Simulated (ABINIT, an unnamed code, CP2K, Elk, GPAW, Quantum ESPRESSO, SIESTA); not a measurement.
## One structure in several programs: K₂Se (Fm-3m, 3 atoms in the cell)

Self-consistent single point.

```yaml
crystal:
  lattice:
    - [0.00000, 3.83595, 3.83595]
    - [3.83595, 0.00000, 3.83595]
    - [3.83595, 3.83595, 0.00000]
  atoms:
    - { symbol: K, position: [0.25000, 0.25000, 0.25000] }
    - { symbol: K, position: [0.75000, 0.75000, 0.75000] }
    - { symbol: Se, position: [0.00000, 0.00000, 0.00000] }
```

Shared settings, as the unnamed code writes them: kpoints.mp_grid.grid = 8 8 8; scf.occupations.method = fixed. Potentials and cutoffs stand in the table.

| code | model | pressure (GPa) | gap on the mesh (eV) | cutoff |
|---|---|---|---|---|
| GPAW | PBEsol, GPAW PAW datasets PBEsol (made by gpaw-setup) | -0.45 | 2.067 | 550 eV |
| Quantum ESPRESSO | PBEsol, SSSP 1.1.2 precision (PBE) pseudopotentials | -0.41 | 2.058 | 60 Ry |
| ABINIT | PBEsol, norm-conserving pseudopotentials (PseudoDojo nc-sr-04 PBEsol standard) | -0.41 | 2.061 | 43 Ha |
| unnamed code | PBEsol, PAW files made with PBE | -0.39 | 2.061 | default |
| CP2K | PBEsol, GPW, DZVP-MOLOPT-SR-GTH basis, GTH-PBE potentials (GTH_POTENTIALS) | -0.08 | 2.118 | grid 500 Ry |
| SIESTA | GGA PBEsol, numerical atomic orbitals DZP, PseudoDojo PBEsol standard norm-conserving potentials (rewritten from UPF to PSML) | -0.49 | 1.825 | grid 350 Ry |
| Elk | PBEsol, all-electron FP-LAPW, Elk's shipped species files, APW+lo basis with extra local orbitals | – | 2.079 | rgkmax 8 |

A dash marks a value that a program does not give, or that is left out as unsure.

Gaps are read on the mesh.

The spread over the programs that give each value: pressure within 0.41 GPa; gap on the mesh within 0.293 eV.

CP2K and SIESTA use small atom-centred bases, whose incompleteness enters pressures, forces and empty levels differently from a plane-wave cutoff. Elk treats all electrons, but the usual bases taken here (sphere radii, linearisation, local orbitals, empty states) were not tested for convergence, so the values are no reference for the others. The unnamed code's pressure is given at a fixed set of plane waves, as the other plane-wave codes print theirs. In the gap, SIESTA (by 0.236) lies more than 0.12 eV from the median of the plane-wave programs.

The starting cell comes from a database of computed structures (which also holds hypothetical and non-ambient phases and stackings), without a prior relaxation at this level.

Left out of this page: FLEUR (with a known weakness of the program).

Keys are those of the unnamed code.
